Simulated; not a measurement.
Terminations of the (101) face of rutile IrO2 against the chemical potential of O. Δμ(O) runs from -1.19 eV (Ir-rich) to 0 (O-rich), a span set by the bulk's formation energy; reservoirs: fcc Ir, ½ O2(g). Values are surface energies in J/m², without vibrational terms. Labels give the top and bottom planes; other terminations than these are not in the comparison.

Method: PBE (plane waves to 420 eV, PAW).

Terminations: 2 O / 2 O (stoichiometric); 2 Ir / 2 Ir (excess 2 Ir); 2 O / 2 O (excess 4 O).

### Question
Which termination is lowest at each limit, and at what surface energy?

### Answer
Ir-rich: 2 O / 2 O (stoichiometric), 1.63 J/m²; O-rich: 2 O / 2 O (excess 4 O), 0.85 J/m².
